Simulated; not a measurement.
## A computed series for ZnS: pressure series

The reference is ZnS in the wurtzite structure (space group P6_3mc, No. 186; a = 3.806 Å, c = 6.245 Å).

Cell and atoms are relaxed at each pressure.

Computed with r2SCAN (plane waves to 500 eV, PAW, without spin-orbit coupling).

```tsv
case	width of the top valence band	shortest interatomic distance	band gap
base	2.19 eV	2.333 Å	2.78 eV
pressure −2 GPa	2.10 eV	2.354 Å	2.65 eV
pressure −1 GPa	2.14 eV	2.344 Å	2.72 eV
pressure 0.3 GPa	2.20 eV	2.331 Å	2.80 eV
pressure 0.7 GPa	2.22 eV	2.327 Å	2.82 eV
pressure 1.5 GPa	2.25 eV	2.319 Å	2.86 eV
pressure 3 GPa	2.31 eV	2.306 Å	2.94 eV
pressure 5 GPa	2.39 eV	2.290 Å	3.04 eV
pressure 7.5 GPa	2.48 eV	2.272 Å	3.15 eV
pressure 10 GPa	[?]	[?]	[?]
```

Problem. What belongs in the blanks?

Solution. 
- pressure 10 GPa, width of the top valence band: 2.56 eV
- pressure 10 GPa, shortest interatomic distance: 2.256 Å
- pressure 10 GPa, band gap: 3.26 eV

Load acts through the strain it causes; cell and atoms are relaxed under it. No phonon test of stability was made. Tetrahedral semiconductors of this kind turn to denser phases somewhere between about 1 and 50 GPa; those were not computed, so compressed cells here can lie past the real transition.

The program is an electronic-structure code.
